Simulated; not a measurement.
Input:

```xyz
2
Lattice="0.0000 3.2046 3.2527 3.2046 0.0000 3.2527 3.2046 3.2046 0.0000" Properties=species:S:1:pos:R:3 pbc="T T T"
Sn     0.0000     0.0000     0.0000
Te     3.2046     3.2046     3.2527
```

No spin polarisation.

Method: PBE, PAW, 420 eV (no SOC). Γ-centred 13×13×13 mesh, Fermi–Dirac width 0.05 eV.

**Question.** What is the computed space group?

**Answer.** I4/mmm (No. 139).

**Question.** What band gap does the calculation give?

**Answer.** 0.08 eV.

With Te present, leaving out spin-orbit coupling can change the band edges. The cells carry an imposed strain or load. No phonon test of stability was made. The cell was made from SnTe in the rock salt structure (space group Fm-3m, No. 225) by this change: uniaxial strain ε_zz = +1.50 %. The zero or small gap of SnTe can change with the level of theory.
